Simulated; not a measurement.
Li2ZrO3 (C2/c, No. 15) was calculated with r²SCAN+rVV10 (PAW).

Numerical settings: plane-wave cutoff 500 eV, 10×10×8 k mesh (along the axes of the cell as run), Fermi–Dirac smearing 0.05 eV, scalar-relativistic PAW data made under PBE.

Cell (relaxed at this level):

Space group C2/c (No. 15); a = 5.3226 Å, b = 9.0242 Å, c = 5.3658 Å, α = 90.00°, β = 111.50°, γ = 90.00°

| atom | site | symmetry | x | y | z |
|---|---|---|---|---|---|
| Li | 4e | 2 | 0.0000 | 0.2577 | 0.2500 |
| Li | 4e | 2 | 0.0000 | 0.5751 | 0.2500 |
| Zr | 4e | 2 | 0.0000 | 0.0917 | 0.7500 |
| O | 4c | -1 | 0.2500 | 0.2500 | 0.0000 |
| O | 8f | 1 | 0.2325 | 0.0761 | 0.5101 |
(The calculation used a cell of 12 atoms; values per cell refer to that cell.)

Q: What does this level give for the band gap?

A: 
- band gap = 4.44 eV (on the SCF k mesh)

Spin–orbit coupling is not included.

The computed numbers hold no vibrational or temperature effects.
